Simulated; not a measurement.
The parent structure is CaS in the rock salt structure (space group Fm-3m, No. 225; a = 5.712 Å). Axes: x, y, z lie along the cube axes.

Computed with an electronic-structure code, PBE, PAW, cutoff 420 eV, spin-orbit coupling left out.

Strains are applied to the cell and any free atomic positions relax; under biaxial strain the out-of-plane vector relaxes too.

One change was made to it. Results:

The band gap goes up by 0.05 eV to 2.43 eV; the energy goes up by 7.4 meV/atom; the pressure (mean of the normal stresses, compression positive) falls by 1.61 GPa, from -0.01 GPa to -1.62 GPa.

**Question.** Which of these changes matches the shifts?
(A) biaxial strain +3.00 %, plane normal [001], relaxed out of plane
(B) biaxial strain +0.50 %, plane normal [001], relaxed out of plane
(C) biaxial strain +2.00 %, plane normal [001], relaxed out of plane
(D) biaxial strain +1.50 %, plane normal [001], relaxed out of plane
(E) biaxial strain +2.50 %, plane normal [001], relaxed out of plane

**Answer.** C, biaxial strain +2.00 %, plane normal [001], relaxed out of plane. For comparison, the energy relative to the base in the other runs: biaxial strain +2.50 %, plane normal [001], relaxed out of plane gives +11 meV/atom; biaxial strain +0.50 %, plane normal [001], relaxed out of plane gives +0.5 meV/atom; biaxial strain +1.50 %, plane normal [001], relaxed out of plane gives +4.3 meV/atom; biaxial strain +3.00 %, plane normal [001], relaxed out of plane gives +16 meV/atom.

Stability against distortions was not tested.
